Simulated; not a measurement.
## How far PBE-D3(BJ) and PBEsol-D3(BJ) part for PbI2, one layer a cell, next layer shifted by a/√3 one way, start R-3m

Base system: PbI₂ in the CdI2 type structure (space group P-3m1, No. 164; a = 4.559 Å, c = 6.973 Å).

(Cell as relaxed with PBE-D3(BJ).)

Levels (PAW): PBE-D3(BJ) (420 eV, no SOC); PBEsol-D3(BJ) (420 eV, no spin-orbit coupling).

Each level relaxes its own structure.

| base | PBE-D3(BJ) | PBEsol-D3(BJ) |
|---|---|---|
| volume per atom | 41.84 Å³ | 38.35 Å³ |
| lattice parameter a | 4.559 Å | 4.439 Å |
| band gap | 2.18 eV | 1.92 eV |

Perturbation: the layers are restacked (one layer a cell, next layer shifted by a/√3 one way, start R-3m; a/√3 is a third of the long diagonal of a hexagonal layer's cell, and shifts in brackets are in units of the in-plane vectors) and relaxed.

```tsv
quantity	PBE-D3(BJ)	PBEsol-D3(BJ)
shortest interatomic distance	3.239 Å	___
gap between layers	3.26 Å	___
shift of the gap caused by the change	+0.03 eV	___
band gap	2.21 eV	___
energy relative to the base (σ→0)	+2 meV/atom	___
```

Problem. Predict the PBEsol-D3(BJ) column.

Solution. 
- shortest interatomic distance, PBEsol-D3(BJ): 3.183 Å
- gap between layers, PBEsol-D3(BJ): 3.04 Å
- shift of the gap caused by the change, PBEsol-D3(BJ): +0.02 eV
- band gap, PBEsol-D3(BJ): 1.94 eV
- energy relative to the base (σ→0), PBEsol-D3(BJ): +5 meV/atom

PBE-D3(BJ)'s shortest interatomic distance lies 0.056 Å above PBEsol-D3(BJ)'s (1.8 %); PBE-D3(BJ)'s gap between layers lies 0.229 Å above PBEsol-D3(BJ)'s; PBE-D3(BJ)'s band gap lies 0.27 eV above PBEsol-D3(BJ)'s; PBE-D3(BJ)'s energy relative to the base lies 3 meV/atom below PBEsol-D3(BJ)'s. Neither level is exact; PBEsol-D3(BJ) is the comparison here, not a measurement.

Spin-orbit coupling, missing from the scalar runs, can matter with I and Pb. Whether these cells are dynamically stable was not tested.
